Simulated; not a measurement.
Start from PbZrO3 in the cubic perovskite structure (space group Pm-3m, No. 221; a = 4.141 Å; a cell from a computed database, its experimental status unchecked).

Levels (PAW, earlier PAW set): PBEsol (420 eV, spin-orbit coupling left out); PBEsol+SOC (420 eV, spin-orbit coupling included).

The geometry is relaxed with PBEsol.

| Item | Value |
|---|---|
| PBEsol electron mass | 0.19 mₑ along k, 0.33 mₑ across (at X) |
| PBEsol lowest conduction level above the VBM at special points | X 2.34 eV; Γ 3.70 eV; M 4.32 eV; R 5.69 eV |

Problem. Predict the electron mass, lowest conduction level above the VBM at special points and hole mass from PBEsol+SOC.

Solution. The electron mass becomes 0.19 mₑ along k, 0.36 mₑ across (at X) (PBEsol: 0.19 mₑ along k, 0.33 mₑ across (at X)); the lowest conduction level above the VBM at special points goes from X 2.34 eV; Γ 3.70 eV; M 4.32 eV; R 5.69 eV to X 2.02 eV; Γ 3.68 eV; M 3.17 eV; R 4.36 eV; the hole mass comes out as 0.23 mₑ along k, 0.77 mₑ across (at X).

Single points use the geometry relaxed with PBEsol. Differences between runs with and without spin-orbit coupling are approximate. Spin-orbit coupling, missing from the scalar runs, can matter with Pb. The levels and masses belong to the bands next to the band gap. Masses are band curvatures over ±0.01 Å⁻¹ around the edge. Along k means along the line from Γ to the band edge. Stability against distortions was not tested. Many cubic perovskites are stable only at high temperature; tilts and polar distortions were not tested.
